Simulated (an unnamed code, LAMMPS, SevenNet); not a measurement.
Ladder of methods for the lattice parameter a of CsCl-type CoAl

Reference value: 2.861 Å (measured, room temperature, not corrected to a static lattice; as tabulated in Yamada et al. (2019), arXiv:1910.09660).

```tsv
level (code)	value (Å)	difference (%)
Lennard-Jones jacobson2022 (LAMMPS)	3.034	+6.05
SevenNet-0	2.855	-0.21
LDA (unnamed code)	2.794	-2.34
BLYP (unnamed code)	2.878	+0.59
PBE (unnamed code)	2.852	-0.31
PBE-D3(BJ) (unnamed code)	2.819	-1.47
PBE-D4 (unnamed code)	2.822	-1.36
r²SCAN (unnamed code)	2.823	-1.33
B3LYP (VWN-RPA form) (unnamed code)	2.833	-0.98
r²SCAN0 (unnamed code)	2.794	-2.34
r²SCANh (unnamed code)	2.810	-1.78
Hartree–Fock (unnamed code)	2.845	-0.56
```

Leaving aside Lennard-Jones jacobson2022 (doubt noted below): The reference is not for a static lattice or low temperature, so close values are not ranked against it. Off by more than 1.25 %, or 1.75 % on the side where a correction would as a rule narrow the miss (bounds picked here): r²SCAN0 (-2.34 %), LDA (-2.34 %), r²SCANh (-1.78 %).

The reference isn't brought to a static lattice, while the calculations are for one, so the differences are not the levels' errors alone. A static lattice is as a rule a little smaller than the measured one. The crystal itself was run without spin with LDA, BLYP, PBE, PBE-D3(BJ), PBE-D4, r²SCAN, B3LYP (VWN-RPA form), r²SCAN0, r²SCANh, Hartree–Fock; a magnetic state was not tried in these runs. Lennard-Jones jacobson2022: the pair parameters belong to the elements and are mixed by rule. Lennard-Jones jacobson2022: pair potentials favour close packing, so symmetry can be all that holds this lattice. B3LYP (VWN-RPA form), r²SCAN0, r²SCANh, Hartree–Fock: the run has no spin polarisation, so it can have missed a magnetic state. Hartree–Fock: the run ends in an insulating state with a gap of about 3.05 eV, while real CoAl is a metal, so its close lattice parameter is no sign of a sound description. Cutoffs and k meshes differ between the levels. The unnamed code's density-functional and Hartree–Fock values are scalar-relativistic unless marked +SOC, with PAW data made under PBE.

Empirical potentials (Lennard-Jones jacobson2022) are fitted to chosen data: where that held the value shown, agreement is built in, and what lay outside the fit can be far off. Machine-learned potentials (SevenNet-0) are trained on DFT data: a solid inside that data is no test of them.

Differences are worked out from the printed values.

The unnamed code is a program for electronic structure.
